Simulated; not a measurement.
Take Se (space group P3_121, No. 152; a = 4.5345 Å, c = 5.0415 Å; made of chains) as the base. Axes: x lies along a and z along c of the hexagonal cell.

(Cell as relaxed with PBE.)

Levels (PAW): PBE (420 eV, no spin-orbit coupling); r2SCAN (500 eV, scalar-relativistic without spin-orbit coupling).

Each level relaxes its own structure.

```csv
base,PBE,r2SCAN
volume per atom,29.92 Å³,29.25 Å³
lattice parameter a,4.535 Å,4.506 Å
band gap,1.04 eV,1.33 eV
```

Modification: uniaxial stress, 3 GPa compression along z, with the cell and atoms free to relax against it.

| quantity | PBE | r2SCAN |
|---|---|---|
| volume per atom | 30.76 Å³ | 29.67 Å³ |
| energy relative to the base (free energy F) | +16 meV/atom | +14 meV/atom |

PBE's volume per atom lies 1.09 Å³ above r2SCAN's (3.7 %); PBE's energy relative to the base lies 2.1 meV/atom above r2SCAN's. Neither level is exact; r2SCAN is the comparison here, not a measurement.

Load acts through the strain it causes; cell and atoms are relaxed under it. Stability under load was not tested beyond the relaxation. No dispersion term is included, though the crystal is made of layers, chains or molecules, so its spacings can come out too wide.
